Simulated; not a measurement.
This concerns the energy of one spin order of FeCo (CsCl type, Pm-3m) over another. The value is E(A) − E(B), in meV per atom.

A: FeCo (CsCl type, Pm-3m), 4 atoms in the cell; spin state with PBE: moments up on 1 and down on 1 atoms, net moment 0.0 μB a cell, k-point mesh 14×14×14 on the run's own vectors.
```
CoFe
1.0
    0.00000     2.81657     2.81657
    2.81657     0.00000     2.81657
    2.81657     2.81657     0.00000
Fe Co
2 2
Direct
  0.00000   0.00000   0.00000
  0.50000   0.50000   0.50000
  0.25000   0.25000   0.25000
  0.75000   0.75000   0.75000
```
Directions of the spins with PBE, in the order of the atoms (0 for none): + - 0 0.

B: FeCo (CsCl type, Pm-3m), 2 atoms in the cell; spin state with PBE: parallel moments, net moment 4.5 μB a cell, k-point mesh 16×16×16 on the run's own vectors.
```xyz
2
Lattice="2.8441 0.0000 0.0000 0.0000 2.8441 0.0000 0.0000 0.0000 2.8441" Properties=species:S:1:pos:R:3 pbc="T T T"
Fe     0.0000     0.0000     0.0000
Co     1.4220     1.4220     1.4220
```

All numbers come from an electronic-structure code, plane waves with PAW, its PAW set soft_1, cutoff 420 eV. The structures are at rest with PBE. Neutral cells; Fermi-Dirac smearing of at most 0.10 eV in the solids, energies taken to zero width. A dispersion term (D3(BJ), or D4 for r2SCAN) was computed beside these levels and is taken off wherever the name lacks it. Nuclei at rest; no vibrational terms. Spin states are those reached from the starting moments, not proven ground states.

Problem. What is the computed value (PBE)?

Solution. 221 meV/atom for A less B, so parallel moments (B) lies lower.
